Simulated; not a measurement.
Consider a (110) superlattice of 1 layers of BeTe and 17 of CdS (both in the zinc blende type), in-plane lattice that of CdS; the cell holds Be1Te1Cd17S17 (CdS held in this type, which need not be the stable form).

Methods: PBE (plane waves to 420 eV, PAW); HSE06 (plane waves to 420 eV, PAW). Geometries and values that name no level are of the first. No spin–orbit coupling; with elements this heavy it can move edges by tenths of an eV. Its k-point mesh 6×4×1, Fermi–Dirac width 0.01 eV. HSE06 ran on meshes of its own (4×3×1); its edges and gaps are taken over the mesh and over extra points off it, mostly where PBE has its edges.

### Question
Predict its period and gap.

### Answer
```
Item                                                                                     Value
-----------------------------------------------------------------------  ---------------------
period                                                                                 37.40 Å
in-plane lattice vector                                                                4.190 Å
strain of bulk BeTe held on this lattice, in plane and along the normal  +4.63 %, then -1.69 %
PBE gap of the superlattice over the mesh and listed points off it                     0.73 eV
HSE06 gap of the superlattice over the mesh and listed points off it                   1.60 eV
```
